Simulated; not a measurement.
Take Ge in the diamond structure (space group Fd-3m, No. 227; a = 5.6762 Å) as the base.

One thing is altered: a hydrostatic pressure of 3 GPa.

Levels (PAW): PBEsol (420 eV, no SOC); r2SCAN (500 eV, no spin-orbit coupling); HSE06 (420 eV, spin-orbit coupling left out).

One geometry, relaxed with PBEsol, under each level:

Notes on the quantities. hole mass: degenerate bands, along [100].

```csv
level,band gap,lowest conduction level above the VBM at special points,electron mass,hole mass,pressure
PBEsol,0.21 eV,L 0.21 eV; Γ 0.27 eV; X 0.62 eV; K 1.05 eV,"1.6 mₑ along k, 0.074 mₑ across (at L)",–,30.1 kbar
r2SCAN,0.57 eV,L 0.57 eV; Γ 0.75 eV; X 0.94 eV; K 1.39 eV,"1.6 mₑ along k, 0.083 mₑ across (at L)","0.033, 0.21, 0.21 mₑ (at Γ)",31.6 kbar
HSE06,___,___,–,–,–
```

**Question.** Give the withheld HSE06 results.

**Answer.** 
- HSE06, band gap: 0.92 eV
- HSE06, lowest conduction level above the VBM at special points: L 0.92 eV; Γ 1.19 eV; X 1.22 eV

Single points use the geometry relaxed with PBEsol. Their cutoffs differ, which shifts pressures a little. HSE06 gaps are upper bounds (no full band path). Load acts through the strain it causes; cell and atoms are relaxed under it. Effective masses come from finite differences of ±0.01 Å⁻¹. Along k means along the line from Γ to the band edge. Stability against distortions was not tested. Ge turns to a denser phase only at pressures well above 3 GPa. A zero or small gap of Ge can be the functional's error rather than a property of the material.
